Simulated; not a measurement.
Start from CaO in the rock salt structure (space group Fm-3m, No. 225; a = 4.831 Å). Axes: x, y, z lie along the cube axes.

Calculations: PBE/PAW, spin-orbit coupling left out.

Before the change:

| Quantity | Result |
|---|---|
| Valence-band top at Γ | 0.00, 0.00, 0.00 eV |
| Band gap | 3.66 eV |

One thing is altered: strain tensor (xx, yy, zz, yz, xz, xy) = (+0.08, −0.50, +0.29, −0.89, +0.17, +0.33) %; the atoms relax in the strained cell.

Task: What does the calculation give for the valence-band top at Γ and band gap after the change?

Result: The valence-band top at Γ (three highest levels, from the VBM) goes from 0.00, 0.00, 0.00 eV to 0.00, -0.04, -0.07 eV; the band gap decreases by 0.053 eV, from 3.66 eV to 3.60 eV.

No phonon test of stability was made.
